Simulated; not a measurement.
# A computed series for WS2: element substitutions

Base system: WS₂ in the 2H-MoS2 type structure (space group P6_3/mmc, No. 194; layered, stacked along the Cartesian z axis).

```
WS2
1.0
    3.11481     0.00000     0.00000
   -1.55740     2.69750     0.00000
    0.00000     0.00000    11.77307
W S
2 4
Direct
  0.33333   0.66667   0.25000
  0.66667   0.33333   0.75000
  0.33333   0.66667   0.61646
  0.66667   0.33333   0.11646
  0.66667   0.33333   0.38354
  0.33333   0.66667   0.88354
```

Each row replaces one element on all its sites; cell and atoms are relaxed.

Calculations: PBEsol-D3(BJ)/PAW, scalar-relativistic without spin-orbit coupling.

```json
[
 {"variant": "base", "band gap": "0.65 eV", "density": "8.33 g/cm³"},
 {"variant": "W → Mo", "band gap": "…", "density": "…"},
 {"variant": "W → Re", "band gap": "zero", "density": "8.95 g/cm³"},
 {"variant": "S → Cl", "band gap": "zero", "density": "8.42 g/cm³"}
]
```

Problem. Complete the table.

Solution. 
- W → Mo, band gap: 0.52 eV
- W → Mo, density: 5.42 g/cm³

With W present, leaving out spin-orbit coupling can change the band edges. Stability against distortions was not tested. As relaxed here, ReS2 and WCl2 are hypothetical phases, not in the database extracts checked. No Hubbard U is applied, and correlation can decide whether such a compound is a metal. All final runs are without spin polarisation. ReS2 and WCl2 have a high density of states at the Fermi level and may be magnetic at this level.
